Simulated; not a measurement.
Here is the system:

```
MgO
1.0
    0.00000     2.12762     2.09478
    2.12762     0.00000     2.09478
    2.12762     2.12762     0.00000
Mg O
1 1
Direct
  0.00000   0.00000   0.00000
  0.50000   0.50000   0.50000
```

Calculation: PBE, rigid bands (plane waves, PAW, scalar-relativistic). Condition of this run: biaxial stress in (001) of -3 GPa (compression positive) (the target of the relaxation). Cell: cell and atoms relaxed with PBEsol, then loaded as said.

### Question
Predict the hole conductivity mass (n e² τ/σ) at 300 K, by direction if it differs.

### Answer
2.3 (x), 2.3 (y), 2.2 (z) mₑ.

### Question
Predict the electron conductivity mass (n e² τ/σ) at 300 K, by direction if it differs.

### Answer
0.35 (x), 0.35 (y), 0.36 (z) mₑ.

### Question
And the band gap?

### Answer
4.59 eV at this level; semilocal functionals usually fall short of the measured gap.

Rigid bands, one relaxation time for all states, no polarons. Spin-orbit coupling is left out. Geometry: cell and atoms relaxed with PBEsol.
